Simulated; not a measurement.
Amorphous silicon nitride (Si30N40), 70 atoms at 2.72 g/cm³, one PBE-relaxed geometry, zone centre. Methods: PBE; HSE06. Plane waves to 420 eV (r2SCAN 500 eV); exact exchange is cut at the cell's faces. At PBE the levels at both edges of the gap are localised (band-tail or defect states), and the nearest spread-out levels lie 3.6 eV apart at the zone centre. All rungs ran without spin polarisation.

Preparation: random packing, a CHGNet melt and quench, and a DFT relaxation. N atoms were pushed apart under 1.9 Å during the dynamics, to hinder bonds among them. It is a model cell: composition and starting density were chosen by hand, and all elements were melted together. No dispersion term was used. Its density started from a set value of 2.72 and ended at 2.72 g/cm³. The quench (nominally 1300 K/ps over its main leg) was far faster than any real one, so the model tends to hold more defects than a real film. Values belong to this one cell and scatter from quench to quench. The volume was held where the preparation left it, at a PBE pressure of 2.6 GPa. Stress components on the final sampling reach 5.9 GPa. The cell is metastable: after charging and discharging, a neutral geometry 0.73 eV lower was met.

The relaxation ran on the zone centre alone. At PBE the gap between localised states is 1.78 eV on a 2×2×2 Γ-centred mesh, and the spacing at the zone centre alone 1.77 eV.

### Question
What zone-centre spacing does HSE06 give, roughly?

### Answer
3.02 eV (+1.25 eV against PBE).

The highest filled and the lowest empty state spread over these numbers of atoms (participation numbers): PBE: 5.2 and 6.6; HSE06: 5.3 and 6.0.
